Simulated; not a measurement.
Output of a run (abridged):

```
WARN dft: RAYON_NUM_THREADS=1 ignored (pool sized by the plan → 1); use --threads N
Pseudopotentials: kind: paw
Pseudopotential: V, paw, valence charge 13
Pseudopotential: N, paw, valence charge 5
Crystal: 24 atoms, lattice volume = 497.090 Å³
Basis set: ecut = 420 eV, 9705 PW (Γ), exchange–correlation on 60×80×288 points (8 copies of the dense FFT grid, shifted against one another)
Bands: 132, of which v1, the nominal top of the filled ones, is band 108 counted from 1 (107 counted from 0)
Symmetry: 8 space group operations
k-points: 12 of 35
Initial density: superposition of atomic densities (neutral atoms: chi_scale 0, normalization atom)
Initial wavefunctions: pseudopotential atomic-orbital guess
Eigensolver: davidson
Functional: x = pbe(κ = 0.804, μ = 0.2195149727645171), c = pbe(β = 0.06672455060314922)
SCF iter   1: F=—  HF=-39602.994106 eV  |F-HF|=—  |Δ(HF+E_count)|=         —  Δρ=1.47e-1  dr2=1.97e2  ethr=3.10e-3  p=0.000 e·Å  D=1.39e-13 V/Å  ΔV_dip=-0.00 eV  dr2_dipole=6.10e-6  V_vac-E_F(+/−)=7.61/7.61 eV  ⟨swp⟩=8.0  Hψ=7943  notcnv=0
all-band conjugate gradients solve this SCF's bands
efield: sawtooth ramp at fractional position 0.9500 (placed from the atoms, in the widest stretch of the axis that holds none …
preconditioner: auto → LDOS
SCF iter   2: F=—  HF=-39595.357194 eV  |F-HF|=—  |Δ(HF+E_count)|=    7.64e0  Δρ=1.77e-1  dr2=2.07e2  ethr=3.10e-3  p=0.002 e·Å  D=8.56e-4 V/Å  ΔV_dip=-0.02 eV  dr2_dipole=7.88e-4  V_vac-E_F(+/−)=2.85/2.86 eV  ⟨swp⟩=5.8  Hψ=5143  notcnv=0  defer=5
SCF iter   3: F=—  HF=-39573.265512 eV  |F-HF|=—  |Δ(HF+E_count)|=    2.21e1  Δρ=1.90e-2  dr2=2.84e0  ethr=3.10e-3  p=-0.000 e·Å  D=-9.02e-5 V/Å  ΔV_dip=0.00 eV  dr2_dipole=8.27e-6  V_vac-E_F(+/−)=4.86/4.85 eV  ⟨swp⟩=4.3  Hψ=4446  notcnv=0  defer=12
SCF iter   4: F=—  HF=-39573.033176 eV  |F-HF|=—  |Δ(HF+E_count)|=   2.32e-1  Δρ=4.66e-3  dr2=2.98e-1  ethr=1.31e-3  p=0.000 e·Å  D=6.83e-5 V/Å  ΔV_dip=-0.00 eV  dr2_dipole=7.06e-6  V_vac-E_F(+/−)=4.38/4.38 eV  ⟨swp⟩=4.4  Hψ=2989  notcnv=0
SCF iter   5: F=—  HF=-39573.026883 eV  |F-HF|=—  |Δ(HF+E_count)|=   6.29e-3  Δρ=3.33e-3  dr2=1.00e-1  ethr=1.38e-4  p=0.000 e·Å  D=6.56e-5 V/Å  ΔV_dip=-0.00 eV  dr2_dipole=1.26e-5  V_vac-E_F(+/−)=3.98/3.98 eV  ⟨swp⟩=4.0  Hψ=2871  notcnv=0
SCF iter   6: F=—  HF=-39573.026286 eV  |F-HF|=—  |Δ(HF+E_count)|=   5.97e-4  Δρ=1.44e-3  dr2=1.30e-2  ethr=4.65e-5  p=0.000 e·Å  D=4.25e-5 V/Å  ΔV_dip=-0.00 eV  dr2_dipole=5.58e-7  V_vac-E_F(+/−)=3.95/3.95 eV  ⟨swp⟩=2.0  Hψ=1911  notcnv=0
SCF iter   7: F=—  HF=-39573.025236 eV  |F-HF|=—  |Δ(HF+E_count)|=   1.05e-3  Δρ=4.34e-4  dr2=5.03e-3  ethr=6.03e-6  p=0.000 e·Å  D=1.90e-5 V/Å  ΔV_dip=-0.00 eV  dr2_dipole=1.51e-9  V_vac-E_F(+/−)=3.89/3.89 eV  ⟨swp⟩=2.6  Hψ=2381  notcnv=0
SCF iter   8: F=—  HF=-39573.025130 eV  |F-HF|=—  |Δ(HF+E_count)|=   1.05e-4  Δρ=2.21e-4  dr2=4.60e-4  ethr=2.33e-6  p=0.000 e·Å  D=5.38e-6 V/Å  ΔV_dip=-0.00 eV  dr2_dipole=2.59e-7  V_vac-E_F(+/−)=3.84/3.84 eV  ⟨swp⟩=2.0  Hψ=1869  notcnv=0
SCF iter   9: F=—  HF=-39573.025118 eV  |F-HF|=—  |Δ(HF+E_count)|=   1.25e-5  Δρ=1.15e-4  dr2=2.53e-4  ethr=2.13e-7  p=0.000 e·Å  D=1.27e-7 V/Å  ΔV_dip=-0.00 eV  dr2_dipole=4.61e-10  V_vac-E_F(+/−)=3.83/3.83 eV  ⟨swp⟩=2.7  Hψ=2335  notcnv=0
SCF iter  10: F=—  HF=-39573.025098 eV  |F-HF|=—  |Δ(HF+E_count)|=   1.99e-5  Δρ=3.34e-5  dr2=1.08e-5  ethr=1.17e-7  p=-0.000 e·Å  D=-4.18e-8 V/Å  ΔV_dip=0.00 eV  dr2_dipole=5.03e-8  V_vac-E_F(+/−)=3.83/3.83 eV  ⟨swp⟩=1.8  Hψ=1745  notcnv=0
SCF iter  11: F=—  HF=-39573.025231 eV  |F-HF|=—  |Δ(HF+E_count)|=   1.33e-4  Δρ=1.49e-5  dr2=1.55e-6  ethr=5.00e-9  p=-0.000 e·Å  D=-3.03e-7 V/Å  ΔV_dip=0.00 eV  dr2_dipole=4.85e-9  V_vac-E_F(+/−)=3.83/3.83 eV  ⟨swp⟩=2.8  Hψ=3091  notcnv=0
SCF iter  12: F=—  HF=-39573.025231 eV  |F-HF|=—  |Δ(HF+E_count)|=   1.47e-8  Δρ=8.02e-6  dr2=5.04e-7  ethr=7.17e-10  p=0.000 e·Å  D=1.32e-7 V/Å  ΔV_dip=-0.00 eV  dr2_dipole=2.41e-9  V_vac-E_F(+/−)=3.83/3.83 eV  ⟨swp⟩=2.8  Hψ=2773  notcnv=0
SCF iter  13: F=—  HF=-39573.025231 eV  |F-HF|=—  |Δ(HF+E_count)|=   3.72e-8  Δρ=3.99e-6  dr2=1.78e-7  ethr=2.33e-10  p=0.000 e·Å  D=4.91e-8 V/Å  ΔV_dip=-0.00 eV  dr2_dipole=2.34e-10  V_vac-E_F(+/−)=3.83/3.83 eV  ⟨swp⟩=1.6  Hψ=1854  notcnv=0
SCF iter  14: F=-39573.025231 eV  HF=-39573.025231 eV  |F-HF|=5.78e-9  |Δ(HF+E_count)|=   1.39e-8  Δρ=7.74e-7  dr2=7.86e-9  ethr=4.63e-11  p=-0.000 e·Å  D=-8.07e-8 V/Å  ΔV_dip=0.00 eV  dr2_dipole=4.57e-11  V_vac-E_F(+/−)=3.83/3.83 eV  ⟨swp⟩=11.8  [...]
SCF 1 converged in 14 iterations: F = -39573.025231 eV  dr2 = 7.86e-9
SCF converged after 14 iterations
Free energy (F): -39573.025231 eV
Harris-Foulkes:  -39573.025231 eV  (|F-HF|=5.78e-9)
Internal energy: -39572.843870 eV  (E = F + TS)
E sigma→0 (E₀):  -39572.934551 eV
Entropy (-TS):   -0.181361 eV (-7.557 meV/atom)
Fermi energy:    5.515598 eV
Dipole field:    D = 0.000006 V/Å  (p = 0.000016 e·Å, saw-weighted, corrected)
Work function:   Φ+ = 3.8253 eV   Φ− = 3.8256 eV
Levels:          The Fermi level and band energies are counted from a zero that moves with the ramp; work functions are not
--- Per-component energies (eV) ---
  E_band       = -3964.772567
  E_kinetic    = 5092.879111
  E_local      = -236608.440748  (includes V_loc(G=0)·N_el)
  E_nonlocal   = 1391.564917
  E_hartree    = 115799.917764
  E_xc         = -2094.505567
  E_vxc        = -2652.146362  (∫ρ·V_xc dr)
  E_paw        = -15039.598361  (= ΣΔE_a)
  E_vpaw       = -2788.526939  (= ΣTr[D̂ρ^β])
  E_aug_tail   = 0.021676  (compensation charges beyond the density's cutoff)
  E_efield     = 0.000000  (sawtooth field / dipole correction)
  E_vefield    = 0.000000  (∫n·V_field dr)
  E_ewald      = 91885.317337
  E_smearing   = -0.181361  (= −TS)
  E_closure    = 0.000000  (closes the sum)
  Σ components = -39573.025231   (vs F -39573.025231, Δ=0.00e0)
--- Forces (eV/Å), atoms counted from 1 ---
  atom   1  V     -0.00000000     0.00000000    -1.17677331
  atom   2  V      0.00000000    -0.00000000     2.88074214
  atom   3  V      0.00000000     0.00000000    -1.17677331
  atom   4  V      0.00000000    -0.00000000     2.88074214
  atom   5  V      0.00000000    -0.00000000    -0.27256899
  atom   6  V      0.00000000     0.00000000     0.27256738
  atom   7  V      0.00000000    -0.00000000    -0.27256899
  atom   8  V     -0.00000000     0.00000000     0.27256738
  atom   9  V      0.00000000     0.00000000    -2.88074677
  atom  10  V      0.00000000    -0.00000000     1.17677839
  atom  11  V      0.00000000     0.00000000    -2.88074677
  atom  12  V      0.00000000    -0.00000000     1.17677839
  atom  13  N      0.00000000     0.00000000    -0.92270322
  atom  14  N      0.00000000     0.00000000    -1.29190002
  atom  15  N      0.00000000     0.00000000    -0.92270322
  atom  16  N      0.00000000     0.00000000    -1.29190002
  atom  17  N      0.00000000     0.00000000     0.24660495
  atom  18  N      0.00000000     0.00000000    -0.24660403
  atom  19  N      0.00000000     0.00000000     0.24660495
  atom  20  N     -0.00000000     0.00000000    -0.24660403
  atom  21  N      0.00000000     0.00000000     1.29190320
  atom  22  N      0.00000000     0.00000000     0.92269350
  atom  23  N      0.00000000     0.00000000     1.29190320
  atom  24  N     -0.00000000     0.00000000     0.92269350
  max |Σ_I F_I| component: 1.35e-5 eV/Å
--- Band table (eV; the first three rows and the last of 12) ---
  k-point 0: bands = ["-59.8816", "-59.8228", "-59.8170", "-59.8170", "-59.7158", "-59.7131", "-59.6890", "-59.6890", "-59.4227", "-59.4227", "-59.3984", "-59.3984", "-33.9499", "-33.9499", "-33.9209", "-33.8338", "-33.8159", "-33.8159", "-33.7987", [...]
  k-point 1: bands = ["-59.8769", "-59.8299", "-59.8207", "-59.8108", "-59.7135", "-59.7107", "-59.6923", "-59.6907", "-59.4204", "-59.4203", "-59.4008", "-59.4008", "-33.9339", "-33.9197", "-33.9089", "-33.8317", "-33.8023", "-33.8010", "-33.7881", [...]
  k-point 2: bands = ["-59.8642", "-59.8470", "-59.8158", "-59.8113", "-59.7072", "-59.7043", "-59.6992", "-59.6966", "-59.4143", "-59.4143", "-59.4068", "-59.4068", "-33.8794", "-33.8750", "-33.8655", "-33.8338", "-33.8251", "-33.8221", "-33.7669", [...]
  k-point 11: bands = ["-59.8417", "-59.8311", "-59.8306", "-59.8230", "-59.7081", "-59.7072", "-59.6991", "-59.6984", "-59.4157", "-59.4157", "-59.4075", "-59.4074", "-33.9312", "-33.9240", "-33.9202", "-33.9139", "-33.8569", "-33.8403", [...]
```

The structure:

```xyz
24
Lattice="4.0631 0.0000 0.0000 0.0000 5.7460 0.0000 0.0000 0.0000 21.2919" Properties=species:S:1:pos:R:3 pbc="T T T"
V      0.0000     2.6336     8.4584
V      2.0315     1.1971     7.0000
V      0.0000     5.5066     8.4584
V      2.0315     4.0701     7.0000
V      0.0000     5.5066    11.3751
V      2.0315     4.0701     9.9168
V      0.0000     2.6336    11.3751
V      2.0315     1.1971     9.9168
V      0.0000     2.6336    14.2919
V      2.0315     1.1971    12.8335
V      0.0000     5.5066    14.2919
V      2.0315     4.0701    12.8335
N      0.0000     4.0701     7.0000
N      2.0315     5.5066     8.4584
N      0.0000     1.1971     7.0000
N      2.0315     2.6336     8.4584
N      0.0000     1.1971     9.9168
N      2.0315     2.6336    11.3751
N      0.0000     4.0701     9.9168
N      2.0315     5.5066    11.3751
N      0.0000     4.0701    12.8335
N      2.0315     5.5066    14.2919
N      0.0000     1.1971    12.8335
N      2.0315     2.6336    14.2919
```

Question: Reconstruct the input of this run.

Answer: Other spellings and defaults could give the same log, and not every line can be read from it. The input that was run (DFT, PBE, plane waves, PAW files):

Input:
```yaml
crystal:
  lattice:
    - [4.063056, 0.000000, 0.000000]
    - [0.000000, 5.746029, 0.000000]
    - [0.000000, 0.000000, 21.291900]
  atoms:
    - { symbol: V, position: [0.000000, 0.458333, 0.397259] }
    - { symbol: V, position: [0.500000, 0.208333, 0.328764] }
    - { symbol: V, position: [0.000000, 0.958333, 0.397259] }
    - { symbol: V, position: [0.500000, 0.708333, 0.328764] }
    - { symbol: V, position: [0.000000, 0.958333, 0.534245] }
    - { symbol: V, position: [0.500000, 0.708333, 0.465755] }
    - { symbol: V, position: [0.000000, 0.458333, 0.534245] }
    - { symbol: V, position: [0.500000, 0.208333, 0.465755] }
    - { symbol: V, position: [0.000000, 0.458333, 0.671236] }
    - { symbol: V, position: [0.500000, 0.208333, 0.602741] }
    - { symbol: V, position: [0.000000, 0.958333, 0.671236] }
    - { symbol: V, position: [0.500000, 0.708333, 0.602741] }
    - { symbol: N, position: [0.000000, 0.708333, 0.328764] }
    - { symbol: N, position: [0.500000, 0.958333, 0.397259] }
    - { symbol: N, position: [0.000000, 0.208333, 0.328764] }
    - { symbol: N, position: [0.500000, 0.458333, 0.397259] }
    - { symbol: N, position: [0.000000, 0.208333, 0.465755] }
    - { symbol: N, position: [0.500000, 0.458333, 0.534245] }
    - { symbol: N, position: [0.000000, 0.708333, 0.465755] }
    - { symbol: N, position: [0.500000, 0.958333, 0.534245] }
    - { symbol: N, position: [0.000000, 0.708333, 0.602741] }
    - { symbol: N, position: [0.500000, 0.958333, 0.671236] }
    - { symbol: N, position: [0.000000, 0.208333, 0.602741] }
    - { symbol: N, position: [0.500000, 0.458333, 0.671236] }
basis:
  ecutwfc: 420.0 eV
kpoints:
  mp_grid:
    grid: [7, 5, 1]
hamiltonian:
  xc: pbe
  pseudopotentials:
    paw: { folder: ./paw }
    kind: paw
efield:
  axis: 3
  dipole_correction: true
scf:
  occupations:
    method: fermi_dirac
    width: 0.05 eV
output:
  forces: true
  eigenvalues: true
```

The starting cell comes from a database of computed structures (which also holds hypothetical and non-ambient phases and stackings), without a prior relaxation at this level. The slab is cut from that crystal, and its faces are unrelaxed. Its lattice was rescaled in the plane by a random factor within 2.5 % of one. Spin polarisation is off, so a magnetic state, if there is one, cannot be reached. Forces in this geometry exceed 1 eV/Å.

The program is a quantum-chemistry and plane-wave code.
